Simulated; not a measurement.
A working input for CrI₃ (R-3, 8 atoms in the cell) (DFT, PBE, plane waves, default PAW files):

Input:
```yaml
# CrI3
crystal:
  lattice:
    - [3.314563, 1.913664, 6.096601]
    - [-3.314563, 1.913664, 6.096601]
    - [0.000000, -3.827328, 6.096601]
  atoms:
    - { symbol: Cr, position_ang: [-0.000000, -0.000000, 6.096540], spin: 3.0 }
    - { symbol: Cr, position_ang: [-0.000000, 0.000000, 12.193263], spin: 3.0 }
    - { symbol: I, position_ang: [-2.210814, 0.001914, 7.706104] }
    - { symbol: I, position_ang: [1.103749, -1.915578, 7.706104] }
    - { symbol: I, position_ang: [1.107064, 1.913664, 7.706104] }
    - { symbol: I, position_ang: [2.210814, -0.001914, 10.583699] }
    - { symbol: I, position_ang: [-1.103749, 1.915578, 10.583699] }
    - { symbol: I, position_ang: [-1.107064, -1.913664, 10.583699] }
kpoints:
  mp_grid: { grid: [3, 3, 3] }
hamiltonian:
  xc: pbe
  pseudopotentials: { kind: paw }
magnetization:
  spin_polarized: true
scf:
  occupations: { method: methfessel_paxton, width: 0.1 eV }
output:
  forces: true
  eigenvalues: true
  stress: true
```

The run converged in 12 iterations: free energy E − TS (on the zero of these files) -51835.3645 eV; pressure 3.65 GPa; largest force (vector length) 0.774 eV/Å; size of the cell's spin moment 6.00 μB. Each of these slips is then made, one at a time:

(1)
```diff
+  max_iter: 4
```

(2)
```diff
-magnetization:
-  spin_polarized: true
```

How does each altered input end?


(1) An iteration limit that is too low. The run ended unconverged after 4 iterations.
```
did not converge after 4 iterations: dr2 = 3.79e-1 (threshold 1.00e-7), under the density mixer `msr1`, which `scf.mixing.algorithm: auto` chose by the deck's other keys (type `scf.mixing.algorithm: msr1` to keep it); raise `scf.max_iter`, which need not help a stalled SCF, or adjust the mixing (`scf.mixing`) or, under a smearing, its width (`scf.o [...]
```

(2) Moments on atoms without the switch for spin. The program stopped before any SCF iteration, with the message: Error: inconsistent input (magnetization.spin_polarized): false but per-atom `spin:`, `per_species`, `initial_magnetization`, `magnetic_field`, or `spin_locking` is set.

The starting cell was generated: these elements placed on a structure prototype, without a prior relaxation; it need not be a known phase or ordering of this composition. Its lattice was rescaled by a random factor within 2.5 % of one. The magnetic order is the one reached from the typed start; others were not searched systematically. In the base run, with a pressure of about 4 GPa the cell is away from its equilibrium volume at this level. The program's pressure includes its estimate of the finite-basis (Pulay) stress.

Left out of this page: 4 runs of the series outside the window shown, repeating another row's setting, or not comparable; 1 run of the series stopped by limits of time or memory.
